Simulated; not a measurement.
monolayer GaSe under biaxial strain, atoms relaxed at each strain; no spin-orbit coupling. The unstrained cell has an area of 12.599 Å². With ΔE the energy over the unstrained sheet and ε the strain as a fraction, ΔE/ε² = A·(C11 + C12) + c·ε for a hexagonal sheet at rest.

Computed with PBE (plane waves to 420 eV, PAW).

```
run   strain (%)  ΔE/ε² (eV a cell)
----  ----------  -----------------
-4 %          -4               74.3
-2 %          -2               70.5
+2 %           2               64.1
+4 %           4                  ?
+6 %           6               57.8
```

Problem. Fit a straight line y = a·x + b by least squares to the 4 complete rows (x: strain (%); y: ΔE/ε² (eV a cell)).

Solution. the means are x̄ = 0.50 and ȳ = 66.675; Σ(x − x̄)² = 59.000 and Σ(x − x̄)(y − ȳ) = -96.550, so a = -1.636 and b = ȳ − a·x̄ = 67.49. The largest residual is 0.27. The intercept gives the biaxial modulus C11 + C12 = b/A = 86 N/m (1 eV/Å² = 16.02 N/m); the slope is the softening under tension.

Problem. What does the line predict for the withheld row, +4 %, and what did the calculation give?

Solution. the line gives 60.9; the calculation gave 60.8, a miss of -0.1, of the size of the fitted rows' scatter and rounding.
